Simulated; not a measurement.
The reference is KTaO$_{3}$ in the cubic perovskite structure (space group Pm-3m, No. 221; a = 3.952 Å). Axes: x, y, z lie along the cube axes.

All numbers come from LDA (plane waves to 420 eV, PAW, no SOC).

Perturbation: tensile biaxial strain of 1.50 % in the plane normal to [111], as in epitaxy on a mismatched substrate; the out-of-plane cell vector and the atoms relax.

Estimate the effect on the electron mass, in-plane stress, energy relative to the base and out-of-plane strain.

The electron mass amounts to 0.45 mₑ out of plane, 0.35 mₑ in plane (at Γ); the mean in-plane stress (compression positive) is -5.5 GPa; the energy rises by 6.4 meV/atom; the out-of-plane strain is -1.24 %.

Spin-orbit coupling, missing from the scalar runs, can matter with Ta. The levels and masses belong to the bands next to the band gap. Masses are band curvatures over ±0.01 Å⁻¹ around the edge. Stability against distortions was not tested.

The program is a quantum-chemistry and plane-wave code.
